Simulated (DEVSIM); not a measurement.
Structure: Ti/ZrO2/p-Ge capacitor, at 300 K.

```
layer (left to right)  material  thickness (nm)  Na (cm⁻³)
---------------------  --------  --------------  ---------
1                          ZrO2            2.60          -
2                            Ge           18000     1.1e15
```

Metal gate on the left, work function 4.33 eV. Fixed charge at the semiconductor interface 1e11 cm⁻² (in units of +e); interface traps 1e11 cm⁻² eV⁻¹, uniform in energy, neutral level at 0.5 of the gap above the valence band.

The device is made up for the run: typed textbook-type constants, with dimensions and the other settings drawn at random. Values at 300 K.

```csv
parameter,ZrO2,Ge
gap (eV),5.7,0.664
affinity (eV),2.6,4
permittivity,25,16
Nc (cm⁻³),-,1.04e19
Nv (cm⁻³),-,6e18
```

DEVSIM, 1D Poisson equation in equilibrium, Boltzmann statistics, complete ionisation; no quantum confinement or tunnelling. Metal contacts follow the ideal Schottky-Mott rule: no Fermi-level pinning, no interface dipoles.

### Question
Tabulate band edges, carrier densities and field at 0.05 V on the gate.

### Answer
Energies count from the Fermi level of the right contact; mesh points crowd at the junctions.

```tsv
x (μm)	Ec (eV)	Ev (eV)	n (cm⁻³)	p (cm⁻³)	field (V/cm)
0.000	1.680	-4.020	< 1e2	< 1e2	-3100
0.001075	1.680	-4.020	< 1e2	< 1e2	-3100
0.002145	1.679	-4.021	< 1e2	< 1e2	-3100
0.003242	0.280	-0.384	2.1e14	2.1e12	5900
0.007344	0.282	-0.382	1.9e14	2.3e12	5900
0.01569	0.287	-0.377	1.6e14	2.8e12	5700
0.03585	0.298	-0.366	1.0e14	4.3e12	5500
0.1104	0.335	-0.329	2.4e13	1.8e13	4500
0.2644	0.390	-0.274	2.9e12	1.5e14	2700
0.6363	0.436	-0.228	4.9e11	9.0e14	350
1.483	0.442	-0.222	4.0e11	1.1e15	≈ 0
4.854	0.442	-0.222	4.0e11	1.1e15	≈ 0
10.90	0.442	-0.222	4.0e11	1.1e15	≈ 0
15.06	0.442	-0.222	4.0e11	1.1e15	≈ 0
17.07	0.442	-0.222	4.0e11	1.1e15	≈ 0
17.62	0.442	-0.222	4.0e11	1.1e15	≈ 0
17.84	0.442	-0.222	4.0e11	1.1e15	≈ 0
17.93	0.442	-0.222	4.0e11	1.1e15	≈ 0
17.98	0.442	-0.222	4.0e11	1.1e15	≈ 0
18.00	0.442	-0.222	4.0e11	1.1e15	≈ 0
18.00	0.442	-0.222	4.0e11	1.1e15	≈ 0
18.00	0.442	-0.222	4.0e11	1.1e15	≈ 0
```
